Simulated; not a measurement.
# What tensor shear ε_yz = −2.49 % does to BaTiO3

Take BaTiO3 (space group P4mm, No. 99; a = 3.985 Å, c = 4.204 Å) as the base. Axes: x, y, z lie along a, b, c of the conventional cell.

Modification: a pure shear with ε_yz = ε_zy = -0.0249, atoms relaxed at fixed cell.

All numbers come from PBE/PAW, no spin-orbit coupling, earlier PAW set. Γ-centred 8×8×8 mesh, Fermi–Dirac width 0.05 eV.

The volume per atom stays 13.35 Å³ and the space group changes from P4mm (No. 99) to Pm (No. 6). The shortest interatomic distance grows by 0.0035 Å (1.811 Å → 1.815 Å) and the energy rises by 6.9 meV/atom. The pressure (mean of the normal stresses, compression positive) goes from zero to 1.14 GPa and the band gap goes up by 0.28 eV to 2.13 eV. The gap character comes out as indirect, E → Γ and the smallest direct gap rises by 0.31 eV (2.39 eV → 2.70 eV). The largest internal atomic displacement comes out as 0.076 Å and the stress (xx, yy, zz, yz, xz, xy; compression positive) comes out as (0.28, 2.51, 0.62, 4.08, 0.00, 0.00) GPa.

The cells carry an imposed strain or load. Whether these cells are dynamically stable was not tested. The final runs are not spin-polarised. Labels are those of the standard path for the cell's own space group.
